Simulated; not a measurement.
# MgTe: response to strain

The parent structure is MgTe in the zinc blende structure (space group F-43m, No. 216; a = 6.509 Å). Axes: x, y, z lie along the cube axes.

Strains are applied to the cell and any free atomic positions relax; under biaxial strain the out-of-plane vector relaxes too.

Method: DFT with PBE, PAW potentials and a 420 eV plane-wave cutoff, no spin-orbit coupling.

Notes on the quantities. energy relative to the base: free energy F.

| biaxial strain, plane normal [111], relaxed out of plane (%) | energy relative to the base (meV/atom) |
|---|---|
| -2.5 | 8.5 |
| -2.08 | ? |
| -1.67 | 3.8 |
| -1.25 | 2.1 |
| -0.83 | 0.9 |
| -0.42 | 0.2 |
| 0 | 0.0 |

Q: Fit ΔE = Aε² + Bε³ (ε in %) to the rows shown and predict the withheld row.

A: Least squares on the printed values gives A = 1.34 and B = -0.0093 meV/atom (largest residual 0.0 meV/atom); this predicts 5.9 meV/atom, and the run gives 5.9 meV/atom, in agreement.

No phonon test of stability was made.
